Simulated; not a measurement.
## MoP: response to strain

Base system: MoP (space group P-6m2, No. 187; a = 3.2350 Å, c = 3.1816 Å). Axes: x lies along a and z along c of the hexagonal cell.

Strains are applied to the cell and any free atomic positions relax.

The values are results of r2SCAN, PAW, 500 eV (no spin-orbit coupling), not measurements.

Notes on the quantities. energy relative to the base: free energy F; pressure: mean of the normal stresses, compression positive.

| case | energy relative to the base | pressure | shortest interatomic distance |
|---|---|---|---|
| base | 0 meV/atom | 0.0 GPa | 2.453 Å |
| isotropic strain −0.98 % | +9.4 meV/atom | 7.3 GPa | 2.429 Å |
| isotropic strain +1.35 % | ? | ? | 2.486 Å |
| uniaxial strain ε_zz = +2.08 % | +9.6 meV/atom | -5.3 GPa | 2.475 Å |
| tensor shear ε_yz = +3.11 % | +30 meV/atom | 1.2 GPa | 2.384 Å |

Question: Complete the table.

Answer: 
- isotropic strain +1.35 %, energy relative to the base: +16 meV/atom
- isotropic strain +1.35 %, pressure: -8.6 GPa

Without a gap, meshes like the base's 17×17×15 leave anisotropic stresses uncertain by several tenths of a GPa, and small strain energies with them. Whether these cells are dynamically stable was not tested. All final runs are without spin polarisation. An odd electron count without spin: MoP.
